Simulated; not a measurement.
Base system: SnO (space group P4/nmm, No. 129; layered, stacked along the Cartesian z axis; relaxed with 0.1 eV smearing).

```xyz
4
Lattice="3.7685 0.0000 0.0000 0.0000 3.7685 0.0000 0.0000 0.0000 4.5571" Properties=species:S:1:pos:R:3 pbc="T T T"
Sn     1.8843     0.0000     3.4004
Sn     0.0000     1.8843     1.1567
O      1.8843     1.8843     0.0000
O      0.0000     0.0000     0.0000
```

The values are results of PBEsol-D3(BJ) (PAW, no SOC), not measurements.

Strains are applied to the cell and any free atomic positions relax.

One change was made to it. Results:

The energy grows by 17 meV/atom; the pressure (mean of the normal stresses, compression positive) goes from zero to 5.1 GPa.

Task: Name the change that was made.
(A) isotropic strain −3.00 %
(B) isotropic strain −1.80 %
(C) isotropic strain −2.40 %
(D) isotropic strain −0.60 %

Result: C, isotropic strain −2.40 %. For comparison, the energy relative to the base in the other runs: isotropic strain −1.80 % gives +9.1 meV/atom; isotropic strain −3.00 % gives +27 meV/atom; isotropic strain −0.60 % gives +1.0 meV/atom.

Stability against distortions was not tested. The final runs are not spin-polarised.
